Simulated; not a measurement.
For LiAlO₂ (R-3m, No. 166, 4 atoms in the cell; start mp-8001; the layered α phase, not the tetragonal γ phase), PBE-D3(BJ) (plane waves, PAW) gives:

| Quantity | Result |
|---|---|
| lattice constant a | 2.799 Å |
| c axis length | 14.100 Å |

What does r²SCAN-D4 (plane waves, PAW) give for the same quantities?


- lattice constant a: 2.790 Å (decreases by 0.3 %)
- lattice parameter c: 14.091 Å (decreases by 0.1 %)

Changes are worked out from the printed values.

Unless a cell is named, each level is at its own relaxed cell (PBE-D3(BJ) 7.97, r²SCAN-D4 7.92 Å³/atom).

Caveats: the relaxation could not lower the start's symmetry, so the cell can be a saddle point above a distorted one (PBE-D3(BJ), r²SCAN-D4). The program's density-functional and Hartree–Fock values are scalar-relativistic unless marked +SOC, with PAW data made under PBE.

A start named mp-… is a Materials Project structure, which need not be a measured phase.
